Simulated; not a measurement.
This concerns the formation energy of SiC (2H, wurtzite, P6₃mc) from the elements. Reaction: C (graphite) + Si (diamond) → SiC (2H, wurtzite). The sign is products less reactants. The value is per atom of the solid.

SiC (2H, wurtzite, P6₃mc), 4 atoms in the cell, strained: lattice held at the given values, k-point mesh 11×11×6 on the run's own vectors.
```
CELL_PARAMETERS angstrom
      3.07351     0.00000     0.00000
     -1.53676     2.66174     0.00000
      0.00000     0.00000     5.04525
ATOMIC_POSITIONS crystal
  Si 0.33333 0.66667 0.49960
  Si 0.66667 0.33333 0.99960
  C  0.33333 0.66667 0.87540
  C  0.66667 0.33333 0.37540
```

C (graphite, P6₃/mmc), 4 atoms in the cell, k-point mesh 18×18×6 on the run's own vectors. Conventional cell: a = 2.465 Å, b = 2.465 Å, c = 6.741 Å, α = 90.00°, β = 90.00°, γ = 120.00°.

Si (diamond, Fd-3m), 2 atoms in the cell, k-point mesh 10×10×10 on the run's own vectors. Conventional cell: a = b = c = 5.4210 Å, α = β = γ = 90.00°.

Computed with an electronic-structure code (plane waves, PAW), its PAW set soft_1, cutoff 420 eV, 500 eV for r2SCAN. The structures are at rest with PBE+D3(BJ), within the held lattices; other levels are single points on them. HSE06 runs on coarser k-point meshes, mended by the PBE difference between the two meshes. Some cells are metallic or hold partly filled levels, where a hybrid on a coarse mesh is less sure. Neutral cells; Fermi-Dirac smearing of at most 0.05 eV in the solids, energies taken to zero width. The lattices are those relaxed with PBE+D3(BJ) or held as stated, so at other levels the solids can be strained, which adds to the spread. A dispersion term (D3(BJ), or D4 for r2SCAN) was computed beside these levels and is taken off wherever the name lacks it. Nuclei at rest; no vibrational terms.

Task: What value does r2SCAN give?

Result: -0.30 eV/atom, for C (graphite) + Si (diamond) → SiC (2H, wurtzite).

Task: What do the other levels give, and how wide is the spread?

Result: 
```csv
Level,value (eV/atom),less r2SCAN
PBE,-0.21,0.09
r2SCAN+D4,-0.32,-0.02
HSE06,-0.28,0.02
```

The levels span 0.11 eV/atom, from r2SCAN+D4 (-0.32) to PBE (-0.21).

The program is a quantum-chemistry and plane-wave code.
